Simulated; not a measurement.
Start of a relaxation of rock-salt YAs (0 0 1) on zinc-blende AlAs (0 0 1) (film strained to the substrate, faces as cut), prepared with a machine-learned potential:

```xyz
19
Lattice="4.0507 0.0000 0.0811 0.0000 4.0507 -0.0214 1.9092 -1.8344 27.6651" Properties=species:S:1:pos:R:3 pbc="T T T"
Al     4.2220    -0.0716     5.4632
Al     2.2568     1.8503     2.5624
Al     4.1481    -0.0493    11.2072
Al     2.1803     1.9733     8.2824
Al     1.8969     1.9685    14.0196
As     4.2425     1.9462     4.0267
As     2.1843    -0.1739     1.1197
As     4.1839     1.9678     9.7547
As     2.1710    -0.0605     6.8626
As     3.8856     1.9673    15.5300
As     2.0843    -0.0648    12.5977
As     1.5976     1.9303    20.6163
As     3.8100    -0.1105    17.7498
As     5.4332     2.0272    26.5051
As     3.4915    -0.0550    23.6479
Y      3.6232    -0.0950    20.6687
Y      1.7918     1.9125    17.6757
Y      3.4032     0.0009    26.6636
Y      5.5166     1.9701    23.6462
```

The numbers are results of PBE (plane waves to 420 eV, PAW), not measurements. No spin–orbit coupling; the runs are not spin-polarised. Its k-point mesh 8×8×1, Fermi–Dirac width 0.05 eV.

Held fixed: cell quantities a, b, gamma; free forces relaxed under 0.04 eV/Å.

**Question.** What does it relax into, and how much energy is released?

**Answer.** The energy falls by 0.706 eV, and the end has space group P1.

```xyz
19
Lattice="4.0482 0.0017 0.1647 0.0037 4.0483 -0.1429 2.4816 -2.6626 27.4828" Properties=species:S:1:pos:R:3 pbc="T T T"
Al     4.5602    -0.1239     5.4876
Al     2.7034     1.7972     2.4662
Al     4.3280     0.0734    11.2040
Al     2.4236     2.0004     8.1916
Al     2.1889     2.2430    13.9200
As     4.6572     1.8494     3.9841
As     2.1481    -0.2753     1.1737
As     4.3892     2.0477     9.7040
As     2.4782    -0.0742     6.8336
As     4.1571     1.6806    15.3617
As     2.2455     0.1566    12.5543
As     1.9034     0.8315    20.3650
As     4.0292    -1.0300    17.6465
As     5.9780     1.0237    26.3767
As     3.8042    -1.0879    23.4904
Y      3.9230    -1.2013    20.6027
Y      2.0099     0.9650    17.5220
Y      3.9240    -1.0016    26.3365
Y      5.8218     0.9346    23.4163
```
